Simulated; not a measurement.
Base system: BN in the zinc blende structure (space group F-43m, No. 216; a = 3.606 Å). Axes: x, y, z lie along the cube axes.

Level of theory: PBEsol (PAW, without spin-orbit coupling).

Before the change:

```
Property                        Result
-----------------------------  -------
Band gap                       4.30 eV
Shortest interatomic distance  1.561 Å
Smallest direct gap            8.81 eV
```

Perturbation: a free-standing slab of 1 layer (2 atoms, 2 a layer) is cut normal to [110], with 15 Å of vacuum and the in-plane cell held at bulk; the atoms are then relaxed.

**Question.** Estimate the effect on the gap character, band gap, shortest interatomic distance and smallest direct gap.

**Answer.** The layer doesn't stay a zigzag cut of the bulk: it relaxes into separate straight chains of alternating B and N, 3.606 Å apart, in which each atom has two neighbours instead of four. The values below are those of these chains. The gap character comes out as indirect, X → U; the band gap shrinks by 1.334 eV to 2.96 eV; the shortest interatomic distance decreases by 0.2865 Å (1.561 Å → 1.275 Å); the smallest direct gap drops by 5.54 eV, from 8.81 eV to 3.27 eV.

Whether these cells are dynamically stable was not tested. X is the zone edge along the chains; U is the zone corner in the plane of the layer, at the edge both along the chains and across them.
